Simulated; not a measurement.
The reference is NaF in the rock salt structure (space group Fm-3m, No. 225; a = 4.629 Å). Axes: x, y, z lie along the cube axes.

Method: Kohn–Sham DFT with the PBEsol functional, run with PAW and 420 eV plane waves, without spin-orbit coupling.

Now apply this change: a pure shear with ε_xy = ε_yx = 0.0200, atoms relaxed at fixed cell.

Question: Predict the stress tensor and what it implies for the stiffness.

Answer: Stress of the strained cell less that of the base (GPa, compression positive):
```
   0.02   -1.09    0.00
  -1.09    0.02    0.00
   0.00    0.00   -0.04
```

Then −Δσ/γ with γ = 2ε = 0.0400 gives secant stiffness values (nonlinear terms included at this strain): C66 ≈ 27 GPa.

No phonon test of stability was made.
